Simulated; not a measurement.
## HgTe in the zinc blende structure (space group F-43m, No. 216)

```
HgTe
1.0
    0.00000     3.25489     3.25489
    3.25489     0.00000     3.25489
    3.25489     3.25489     0.00000
Hg Te
1 1
Direct
  0.00000   0.00000   0.00000
  0.25000   0.25000   0.25000
```

Level of theory: PBEsol, PAW, cutoff 420 eV, scalar-relativistic without spin-orbit coupling. Γ-centred 9×9×9 mesh, Fermi–Dirac width 0.05 eV.

| Property | Result |
|---|---|
| Volume per atom | 34.48 Å³ |
| Density | 7.90 g/cm³ |
| Band gap | zero |
| Total energy | -10284.907 eV/atom (σ→0; compares only within this code and set-up) |

Spin-orbit coupling, missing from the scalar runs, can matter with Hg and Te. No phonon test of stability was made. All final runs are without spin polarisation. The zero gap is a property of the material: HgTe is a semimetal, whose highest filled and lowest empty bands touch at Γ by symmetry.
